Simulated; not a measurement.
## Ge2Sb2Te5: biaxial strain −1.47 %, plane normal [001], relaxed out of plane

Consider Ge2Sb2Te5 in the ordered Kooi stacking, with layers Te–Sb–Te–Ge–Te–Ge–Te–Sb–Te and no Ge/Sb mixing (space group P-3m1, No. 164; a = 4.223 Å, c = 16.871 Å). Axes: x lies along a and z along c of the hexagonal cell.

Now apply this change: biaxial strain −1.47 %, plane normal [001], relaxed out of plane (Cartesian); in-plane vectors clamped, the third vector and the atoms free.

All numbers come from PBEsol, PAW, 420 eV (no spin-orbit coupling). Settings: 9×9×2 k-points, 0.05 eV Fermi–Dirac smearing.

| quantity | base | changed | shift |
|---|---|---|---|
| space group | P-3m1 (No. 164) | P-3m1 (No. 164) | – |
| shortest interatomic distance | 2.948 Å | 2.930 Å | -0.018 Å |
| pressure (mean of the normal stresses, compression positive) | 0.0 GPa | 0.8 GPa | +0.8 GPa |
| band gap | 0.14 eV | zero | – |
| out-of-plane strain (rough) | – | +1.44 % | – |
| mean in-plane stress (compression positive) (rough) | – | +1.3 GPa | – |

Cost of the whole job for the changed cell (relaxation, final SCF and bands): around 6 core-minutes (rough).

A case with no gap was solved on a k-mesh chosen for an insulator, which is coarse for it. Without a gap, meshes like the base's 9×9×2 leave anisotropic stresses uncertain by several tenths of a GPa, and small strain energies with them. With Sb and Te present, leaving out spin-orbit coupling can change the band edges. No phonon test of stability was made. The blocks meet at a van der Waals gap, and PBEsol has no dispersion term, so the out-of-plane response is less certain. The final runs are not spin-polarised. A zero or small gap of Ge2Sb2Te5 can be the functional's error rather than a property of the material.
